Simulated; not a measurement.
Consider a periodic stack without vacuum, hcp Ti (0 0 1) on silicon (1 1 1), B on 2 of 4 substrate sites at each interface (film strained to the substrate, faces as cut): substrate slab B4Si36, film Ti28, surface cells [[0, -2], [2, -2]] and [[-3, -1], [-2, -3]], film strained by -0.5 and -0.5 %, faces Si/Si and Ti/Ti as cut (like faces can put a slab off its formula). Its start:

```yaml
crystal:
  lattice:
    - [7.73575, 0.00000, -0.07799]
    - [3.86787, 6.69935, -0.08062]
    - [-0.92699, 0.95850, 23.05523]
  atoms:
    - { symbol: B, position: [0.22486, 0.09723, 0.00952] }
    - { symbol: B, position: [0.77740, 0.14482, 0.01203] }
    - { symbol: Si, position: [0.25380, 0.80188, 0.99741] }
    - { symbol: Si, position: [0.64110, 0.72139, 0.01091] }
    - { symbol: Si, position: [0.26266, 0.08059, 0.10015] }
    - { symbol: Si, position: [0.80878, 0.08591, 0.10013] }
    - { symbol: Si, position: [0.31517, 0.53087, 0.06765] }
    - { symbol: Si, position: [0.76720, 0.62494, 0.11010] }
    - { symbol: Si, position: [0.98796, 0.74298, 0.13798] }
    - { symbol: Si, position: [0.43187, 0.73630, 0.13306] }
    - { symbol: Si, position: [0.94925, 0.26635, 0.14409] }
    - { symbol: Si, position: [0.46008, 0.23958, 0.13643] }
    - { symbol: Si, position: [0.98209, 0.73017, 0.24024] }
    - { symbol: Si, position: [0.47309, 0.72704, 0.23870] }
    - { symbol: Si, position: [0.97876, 0.22933, 0.24380] }
    - { symbol: Si, position: [0.47953, 0.22772, 0.23858] }
    - { symbol: Si, position: [0.65010, 0.39074, 0.27483] }
    - { symbol: Si, position: [0.15565, 0.39106, 0.27388] }
    - { symbol: Si, position: [0.65140, 0.89022, 0.27314] }
    - { symbol: Si, position: [0.15373, 0.89115, 0.27700] }
    - { symbol: Si, position: [0.67850, 0.36966, 0.37755] }
    - { symbol: Si, position: [0.17914, 0.37263, 0.37590] }
    - { symbol: Si, position: [0.67519, 0.87898, 0.37802] }
    - { symbol: Si, position: [0.17754, 0.87588, 0.38033] }
    - { symbol: Si, position: [0.35083, 0.04068, 0.41508] }
    - { symbol: Si, position: [0.85323, 0.03454, 0.41623] }
    - { symbol: Si, position: [0.35188, 0.53334, 0.41046] }
    - { symbol: Si, position: [0.85226, 0.53664, 0.40771] }
    - { symbol: Si, position: [0.36564, 0.04356, 0.52410] }
    - { symbol: Si, position: [0.88196, 0.01191, 0.52462] }
    - { symbol: Si, position: [0.38761, 0.50875, 0.51131] }
    - { symbol: Si, position: [0.91083, 0.49322, 0.50725] }
    - { symbol: Si, position: [0.07799, 0.66641, 0.55764] }
    - { symbol: Si, position: [0.55301, 0.68526, 0.53553] }
    - { symbol: Si, position: [0.05181, 0.16904, 0.56682] }
    - { symbol: Si, position: [0.54812, 0.19053, 0.56813] }
    - { symbol: B, position: [0.08318, 0.64049, 0.64717] }
    - { symbol: B, position: [0.67298, 0.54454, 0.67730] }
    - { symbol: Si, position: [0.79578, 0.25960, 0.63856] }
    - { symbol: Si, position: [0.79931, 0.91545, 0.63231] }
    - { symbol: Ti, position: [0.11578, 0.92020, 0.66440] }
    - { symbol: Ti, position: [0.81788, 0.72243, 0.71975] }
    - { symbol: Ti, position: [0.85032, 0.55163, 0.61002] }
    - { symbol: Ti, position: [0.48405, 0.88044, 0.63135] }
    - { symbol: Ti, position: [0.62844, 0.17423, 0.71462] }
    - { symbol: Ti, position: [0.42387, 0.53978, 0.62176] }
    - { symbol: Ti, position: [0.24159, 0.29540, 0.62987] }
    - { symbol: Ti, position: [0.74448, 0.27957, 0.83321] }
    - { symbol: Ti, position: [0.35157, 0.05850, 0.74081] }
    - { symbol: Ti, position: [0.64365, 0.90574, 0.82439] }
    - { symbol: Ti, position: [0.02556, 0.89352, 0.78512] }
    - { symbol: Ti, position: [0.49813, 0.63881, 0.74568] }
    - { symbol: Ti, position: [0.23631, 0.49469, 0.73486] }
    - { symbol: Ti, position: [0.94851, 0.30744, 0.73195] }
    - { symbol: Ti, position: [0.08480, 0.74930, 0.90204] }
    - { symbol: Ti, position: [0.68542, 0.03703, 0.92961] }
    - { symbol: Ti, position: [0.98386, 0.52602, 0.82638] }
    - { symbol: Ti, position: [0.42067, 0.66952, 0.85452] }
    - { symbol: Ti, position: [0.98016, 0.13428, 0.94229] }
    - { symbol: Ti, position: [0.38701, 0.31889, 0.84905] }
    - { symbol: Ti, position: [0.16506, 0.11909, 0.83778] }
    - { symbol: Ti, position: [0.93802, 0.78146, 0.02614] }
    - { symbol: Ti, position: [0.50219, 0.12567, 0.03570] }
    - { symbol: Ti, position: [0.80440, 0.58154, 0.91888] }
    - { symbol: Ti, position: [0.40251, 0.94687, 0.93067] }
    - { symbol: Ti, position: [0.53871, 0.45527, 0.97056] }
    - { symbol: Ti, position: [0.20214, 0.38025, 0.96126] }
    - { symbol: Ti, position: [0.92407, 0.34398, 0.03802] }
```

The start was prepared with a machine-learned potential, and the result is one local minimum, with the in-plane cell held and forces under 0.04 eV/Å; the film can end far from its bulk form.

Calculation: PBE (plane waves to 420 eV, PAW). Scalar-relativistic, without spin–orbit coupling; the runs are not spin-polarised; PBE gaps are too small against experiment. Its k-point mesh 4×4×1, Fermi–Dirac width 0.05 eV.

Problem. Predict the relaxed interface.

Solution. 
```
Quantity                                                                                      Value
--------------------------------------------------------------------------------  -----------------
interface area                                                                              51.8 Å²
period                                                                                      23.24 Å
gaps between the outermost planes at the two interfaces                           -1.75 and -1.14 Å
Si–Ti contacts across the interfaces within 1.22 times the sum of covalent radii    49, mean 2.71 Å
B–Ti contacts across the interfaces within 1.22 times the sum of covalent radii     24, mean 2.37 Å
```
